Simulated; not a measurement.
A self-consistent single point of MnBe₃ (P4mm, 4 atoms in the cell) with the unnamed code.

Method of the run: LDA (PW92), default PAW files made with PBE (plane waves; the unnamed code).

```yaml
crystal:
  lattice:
    - [3.23548, 0.00000, 0.00000]
    - [0.00000, 3.23548, 0.00000]
    - [0.00000, 0.00000, 3.23548]
  atoms:
    - { symbol: Be, position: [0.01545, 0.50000, 0.50000] }
    - { symbol: Be, position: [0.50000, 0.00000, 0.50000] }
    - { symbol: Be, position: [0.50000, 0.50000, 0.00000] }
    - { symbol: Mn, position: [0.00000, 0.00000, 0.00000], spin: 4.0 }
```
(The spins are starting values, not results.)

Reference input (self-consistent single point, DFT, LDA (PW92), plane waves, default PAW files made with PBE): basis.ecutwfc = 420 eV; kpoints.mp_grid.grid = 10 10 10; hamiltonian.xc = lda; hamiltonian.pseudopotentials = {kind: paw} (the program's default PAW files); magnetization.spin_polarized = true; scf.occupations.method = gaussian; scf.occupations.width = 0.1 eV. This run's input differs from it in these lines:

Unnamed-code input:
```diff
@@ -13,3 +13,3 @@
 kpoints:
-  mp_grid: { grid: [10, 10, 10] }
+  mp_grid: { grid: [16, 16, 16] }
 hamiltonian:
@@ -20,3 +20,3 @@
 scf:
-  occupations: { method: gaussian, width: 0.1 }
+  occupations: { method: cold, width: 0.01 }
 output:
```

Output, abridged:

```
SCF iter   1: F=—  HF=-4109.685297 eV  |F-HF|=—  |Δ(HF+E_count)|=         —  Δρ=2.59e-1 (↑2.59e-1 ↓1.17e-1)  dr2=7.36e0  dr2_m=1.07e1  M=0.750 μB ∫|m|=0.920 μB  β_m=0.30  ethr=3.10e-3  ⟨swp⟩=5.8  Hψ=66328  notcnv=0
Mixer restart at iter 1: flushing history
all-band conjugate gradients solve this SCF's bands
preconditioner: auto → none
   [... lines left out ...]
SCF iter  11: F=—  HF=-4106.626407 eV  |F-HF|=—  |Δ(HF+E_count)|=   4.72e-5  S|Δr|=    0.00e0  Δρ=1.52e-5 (↑1.24e-5 ↓1.52e-5)  dr2=2.04e-7  dr2_m=9.39e-9  M=0.877 μB ∫|m|=1.109 μB  β_m=0.64  ethr=9.03e-9  ⟨swp⟩=2.7  Hψ=26012  notcnv=0  defer=1427
SCF iter  12: F=-4106.626407 eV  HF=-4106.626407 eV  |F-HF|=3.51e-10  |Δ(HF+E_count)|=   1.19e-8  S|Δr|=    0.00e0  Δρ=3.24e-6 (↑2.97e-6 ↓3.24e-6)  dr2=3.95e-10  dr2_m=2.93e-9  M=0.877 μB ∫|m|=1.109 μB  ethr=4.76e-10  ⟨swp⟩=7.6  Hψ=51701  notcnv=0
SCF 1 converged in 12 iterations: F = -4106.626407 eV  dr2 = 3.95e-10
Stability not checked (fill_not_monotonic)
Magnetization: 0.8771 μB (10.9385 up, 10.0615 down)
Absolute magnetization: 1.1093 μB (∫|ρ↑−ρ↓|, with the PAW one-centre terms)
Spin contamination: 0.0231 ħ² per cell (⟨S²⟩ above its minimum at these occupations)
Per-site moments (μB): [-0.0253, -0.0253, -0.0253, 0.9374]
Free energy (F): -4106.626407 eV
Internal energy: -4106.626385 eV  (E = F + TS)
E sigma→0 (E₀):  -4106.626399 eV
   [... lines left out ...]
Fermi energy:    11.359986 eV
   [... lines left out ...]
  atom   4  Mn     0.19623510    -0.00000000     0.00000000
--- Stress (GPa, compression-positive) ---
       -7.567145       0.000000       0.000000
        0.000000      -7.539650       0.000000
        0.000000       0.000000      -7.539650
  P = ⅓ Tr σ = -7.5488 GPa (-75.488 kbar)
  The stress holds the Pulay correction. Without it, at fixed plane waves, as pw.x and ABINIT print it: P = -7.5899 GPa
```

The run converged in 12 iterations. Against the reference run the free energy stays essentially unchanged (within 1 meV/atom), the pressure goes from -7.66 to -7.55 GPa, the largest force moves little (0.378 to 0.380 eV/Å) and the size of the net moment moves little (0.21 to 0.22 μB/atom).

The starting cell comes from a database of computed structures (which also holds hypothetical and non-ambient phases and stackings), without a prior relaxation at this level. Its lattice was rescaled by up to half a per cent. One atom was moved a little off its site on purpose. The moments shrank to a small part of their start, a low-spin state that need not be the lowest. With a pressure of about -8 GPa the cell is away from its equilibrium volume at this level. The unnamed code's pressure includes its estimate of the finite-basis (Pulay) stress.

Cost on one core of a shared machine: roughly 70 s.
